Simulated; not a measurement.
Response to strain in Al2Au

Start from Al₂Au (space group Fm-3m, No. 225; relaxed with 0.1 eV smearing).

```
Al2Au
1.0
    0.00000     3.03053     3.03053
    3.03053     0.00000     3.03053
    3.03053     3.03053     0.00000
Al Au
2 1
Cartesian
  1.51527   1.51527   1.51527
  4.54580   4.54580   4.54580
  0.00000   0.00000   0.00000
```

Cartesian axes are those of the cell as printed.

Strains are applied to the cell and any free atomic positions relax; under biaxial strain the out-of-plane vector relaxes too; under stress the whole cell relaxes.

Levels (PAW): PBE (420 eV, no spin-orbit coupling); PBEsol (420 eV, no spin-orbit coupling).

The base cell above is that of PBE; each level relaxes its own structures.

Notes on the quantities. energy relative to the base: free energy F.

| case | energy relative to the base, PBE | energy relative to the base, PBEsol |
|---|---|---|
| biaxial strain +3.40 %, plane normal [110], relaxed out of plane | +19 meV/atom | … |
| isotropic strain +4.98 % | +111 meV/atom | +120 meV/atom |
| uniaxial strain ε_xx = −0.40 % | +0.1 meV/atom | +0.1 meV/atom |
| uniaxial strain ε_zz = −2.56 % | +5.6 meV/atom | … |
| uniaxial strain ε_zz = +1.66 % | +2.1 meV/atom | +2.3 meV/atom |
| uniaxial stress, 2 GPa tension along z | +3.6 meV/atom | … |

### Question
Complete the table.

### Answer

- biaxial strain +3.40 %, plane normal [110], relaxed out of plane, energy relative to the base, PBEsol: +20 meV/atom
- uniaxial strain ε_zz = −2.56 %, energy relative to the base, PBEsol: +6.0 meV/atom
- uniaxial stress, 2 GPa tension along z, energy relative to the base, PBEsol: +3.1 meV/atom

The two levels differ by at most about 8.6 meV/atom. They put the cases in the same order.

A biaxial case was relaxed in a doubled cell and then solved in the primitive one. Beyond what the load breaks, stability against distortions was not tested.
